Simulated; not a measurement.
Subject: the energy of configuration A over configuration B. The value is E(A) − E(B).

Cell A: a slab of composition Si28Ge4 built on Si (diamond, Fd-3m) (100), with 20 atoms on that crystal's sites, 32 atoms, square cell of 7.74 Å (59.8 Å²), symmetry Pm, 10.0 Å thick under 16 Å of vacuum, in-plane vectors held at the crystal's; planes from bottom to top: Si2 × 2 | Si4 × 3 | Ge4 | Si4 × 2 | Si2 × 2; foreign atoms: Ge bound to 4 Si at 2.40–2.45 Å; Ge bound to 4 Si at 2.37–2.39 Å; Ge bound to 4 Si at 2.40–2.46 Å; Ge bound to 4 Si at 2.37–2.40 Å; spin state with PBE: run without spin, k-point mesh 3×3×1.
```
CELL_PARAMETERS angstrom
      7.73573     0.00000     0.00000
      0.00000     7.73573     0.00000
      0.00000     0.00000    25.47176
ATOMIC_POSITIONS crystal
  Si 0.00000 0.08950 0.30474
  Si 0.23414 0.01539 0.36155
  Si 0.24958 0.24243 0.42446
  Si 0.00000 0.23493 0.47646
  Ge 0.00000 0.98355 0.53195
  Si 0.25046 0.99409 0.58903
  Si 0.23534 0.26453 0.63442
  Si 0.00000 0.32941 0.69175
  Si 0.00000 0.37152 0.33773
  Si 0.26496 0.48526 0.36626
  Si 0.24966 0.75617 0.41186
  Si 0.00000 0.75126 0.46629
  Ge 0.00000 0.50181 0.52180
  Si 0.25017 0.50704 0.57630
  Si 0.26545 0.73452 0.63887
  Si 0.00000 0.61814 0.66487
  Si 0.50000 0.13240 0.33596
  Si 0.76586 0.01539 0.36155
  Si 0.75042 0.24243 0.42446
  Si 0.50000 0.24848 0.47601
  Ge 0.50000 0.99940 0.53189
  Si 0.74954 0.99409 0.58903
  Si 0.76466 0.26453 0.63442
  Si 0.50000 0.37765 0.66314
  Si 0.50000 0.42091 0.30869
  Si 0.73504 0.48526 0.36626
  Si 0.75034 0.75617 0.41186
  Si 0.50000 0.76661 0.46630
  Ge 0.50000 0.51540 0.52150
  Si 0.74983 0.50704 0.57630
  Si 0.73455 0.73452 0.63887
  Si 0.50000 0.66019 0.69540
```

Cell B: a slab of Si (diamond, Fd-3m) cut along (100), 32 atoms, square cell of 7.74 Å (59.8 Å²), symmetry Pm, 9.9 Å thick under 16 Å of vacuum, in-plane vectors held at the crystal's; planes from bottom to top: Si2 × 2 | Si4 × 6 | Ge2 × 2, its two faces unlike (dipole correction applied); added, foreign or displaced atoms, above the top plane and below the bottom plane: two Si2 dimers, each of their atoms bound to 2 Si of the next plane, the shortest bonds 2.34 Å; two Ge2 dimers, each of their atoms bound to 2 Si of the next plane, the shortest bonds 2.39 and 2.38 Å; spin state with PBE: run without spin, k-point mesh 3×3×1.
```
CELL_PARAMETERS angstrom
      7.73573     0.00000     0.00000
      0.00000     7.73573     0.00000
      0.00000     0.00000    25.47176
ATOMIC_POSITIONS crystal
  Si 0.00000 0.13933 0.33732
  Si 0.26413 0.02056 0.36326
  Si 0.25026 0.25033 0.42482
  Si 0.00000 0.25266 0.47692
  Si 0.00000 0.00016 0.52900
  Si 0.24928 0.00676 0.58418
  Si 0.24980 0.26856 0.63285
  Ge 0.00000 0.29744 0.69667
  Si 0.00000 0.42640 0.30850
  Si 0.23497 0.49148 0.36633
  Si 0.25053 0.75995 0.41289
  Si 0.00000 0.76547 0.46743
  Si 0.00000 0.51652 0.52189
  Si 0.24989 0.50539 0.57442
  Si 0.24887 0.74766 0.63405
  Ge 0.00000 0.60644 0.66920
  Si 0.50000 0.09538 0.30751
  Si 0.73587 0.02056 0.36326
  Si 0.74974 0.25033 0.42482
  Si 0.50000 0.24710 0.47723
  Si 0.50000 0.99510 0.52928
  Si 0.75072 0.00676 0.58418
  Si 0.75020 0.26856 0.63285
  Ge 0.50000 0.29975 0.69610
  Si 0.50000 0.37876 0.33876
  Si 0.76503 0.49148 0.36633
  Si 0.74947 0.75995 0.41289
  Si 0.50000 0.75771 0.46780
  Si 0.50000 0.51061 0.52219
  Si 0.75011 0.50539 0.57442
  Si 0.75113 0.74766 0.63405
  Ge 0.50000 0.60981 0.66861
```

Plane-wave PAW calculations with the program, its default PAW set, cutoff 420 eV, 500 eV for r2SCAN. The structures are at rest with PBE, within the held lattices; other levels are single points on them. HSE06 runs on coarser k-point meshes, mended by the PBE difference between the two meshes. Neutral cells; Fermi-Dirac smearing of at most 0.05 eV in the solids, energies taken to zero width. The lattices are those relaxed with PBE or held as stated, so at other levels the solids can be strained, which adds to the spread. Larger cells are relaxed from a start prepared with the learned potential CHGNet, on a coarser mesh till forces fall under 0.03 eV/Å, which some starts already meet. A dispersion term (D3(BJ), or D4 for r2SCAN) was computed beside these levels and is taken off wherever the name lacks it. Nuclei at rest; no vibrational terms. The structures are the rest points that the relaxations reached, not proven lowest. Values are for these cell sizes. Cell A has symmetry Pm and got no random move, so less symmetric positions, which may lie lower, weren't tried. In cell B the two Ge dimers on the top face tilt the same way, while the Si dimers on its bottom face and on both faces of cell A tilt in alternation. Alternating tilts usually lie lower on such faces, so B may have a lower state and the value may be too small. Cell B has symmetry Pm and got no random move, so less symmetric positions, which may lie lower, weren't tried.

### Question
What is the computed value (HSE06)?

### Answer
0.74 eV for A less B, so B lies lower.

### Question
How does the value move with the functional?

### Answer
```json
[
 {"Functional": "PBE", "value (eV)": "0.99", "less HSE06": "0.25"},
 {"Functional": "r2SCAN", "value (eV)": "0.75", "less HSE06": "0.01"}
]
```

The levels span 0.25 eV, from HSE06 (0.74) to PBE (0.99).
